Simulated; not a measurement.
Structures of equal composition on the (111) surface of silicon (Si plane on top): (√3x√3)R30° Sb adatom at H3; (√3x√3)R30° Sb adatom at T4. The slabs share one bottom face, and each structure is named by its start. These are constructed structures in small cells; real faces may alloy, dewet or reconstruct in larger ones, and not all known structures of the face are among them. Slabs of about 13 Å, Fermi-Dirac smearing of 0.025 eV. Bottom of the slabs: H caps. Relaxed from the named starts with such symmetry as they have, on meshes of like density; energies extrapolated to zero smearing; spin only where a row says so; no spin-orbit coupling, no U. Brackets mark spin-polarised runs, whose order is one that fits the cell. Where a second, spin-polarised start was run, the lower counts.

All values below come from PBE (plane waves to 420 eV, PAW).

Q: Rank these by energy per 1x1 cell (lowest first), as PBE gives it.

A: (√3x√3)R30° Sb adatom at T4 (0.000 eV), (√3x√3)R30° Sb adatom at H3 (0.182 eV)
